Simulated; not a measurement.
Start of a relaxation of (Hf,Nb)N alloy cell HfNb3N4 (rock salt start), prepared with a machine-learned potential:

```xyz
16
Lattice="0.0001 4.4624 4.4623 4.4624 0.0001 4.4623 4.4625 4.4625 0.0000" Properties=species:S:1:pos:R:3 pbc="T T T"
Nb     0.0000     0.0000     0.0000
Nb     2.2313     2.2313     0.0000
Nb     2.2312     0.0000     2.2312
Hf     4.4625     2.2313     2.2312
Nb     0.0001     2.2312     2.2312
Hf     2.2313     4.4625     2.2312
Nb     2.2313     2.2313     4.4624
Nb     4.4625     4.4625     4.4623
N      2.2538     2.2538     2.2312
N      4.4399     4.4399     2.2312
N      4.4625     2.2313     4.4403
N      6.6937     4.4626     4.4844
N      2.2313     4.4625     4.4403
N      4.4626     6.6937     4.4844
N      4.4851     4.4851     6.6935
N      6.6712     6.6712     6.6935
```

The numbers are results of PBE (plane waves to 420 eV, PAW), not measurements. Scalar-relativistic, without spin–orbit coupling; the runs are not spin-polarised. Its k-point mesh 5×5×5, Fermi–Dirac width 0.05 eV.

Held fixed: nothing of the cell; free forces relaxed under 0.03 eV/Å.

Task: What does it relax into, and how much energy is released?

Result: The energy falls by 0.026 eV, and the end has space group Cmmm, which the start had and the run cannot lower.

```xyz
16
Lattice="0.0071 4.4515 4.4578 4.4515 0.0071 4.4578 4.4586 4.4586 0.0000" Properties=species:S:1:pos:R:3 pbc="T T T"
Nb     0.0000     0.0000     0.0000
Nb     2.2293     2.2293     0.0000
Nb     2.2257     0.0036     2.2289
Hf     4.4550     2.2328     2.2289
Nb     0.0036     2.2257     2.2289
Hf     2.2328     4.4550     2.2289
Nb     2.2293     2.2293     4.4578
Nb     4.4586     4.4586     4.4578
N      2.2381     2.2381     2.2289
N      4.4498     4.4498     2.2289
N      4.4550     2.2328     4.4527
N      6.6843     4.4621     4.4628
N      2.2328     4.4550     4.4527
N      4.4621     6.6843     4.4628
N      4.4674     4.4674     6.6867
N      6.6791     6.6791     6.6867
```
